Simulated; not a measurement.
**A computed series for ZnO: element substitutions**

The parent structure is ZnO in the wurtzite structure (space group P6_3mc, No. 186; a = 3.230 Å, c = 5.215 Å).

Each row replaces one element on all its sites; cell and atoms are relaxed.

The values are results of Kohn–Sham DFT with the PBEsol functional, run with PAW and 420 eV plane waves, no spin-orbit coupling, not measurements.

Candidates:
(a) Zn → V
(b) O → C
(c) Zn → Sn

Base values:

The shortest interatomic distance is 1.969 Å.

Task: Order them by shortest interatomic distance, highest first.

Result: (c) Zn → Sn (2.197 Å), (b) O → C (2.051 Å), (a) Zn → V (1.905 Å)

Whether these cells are dynamically stable was not tested. As relaxed here, VO, ZnC and SnO are hypothetical phases, not in the database extracts checked. Starting moments died away, wholly or in part, for Zn → V; another magnetic solution may exist. No Hubbard U is applied, and correlation can decide whether such a compound is a metal. The final runs are not spin-polarised. VO, ZnC (to P6_3/mmc) and SnO changed shape or symmetry markedly on relaxing and may have left the parent's structure type.
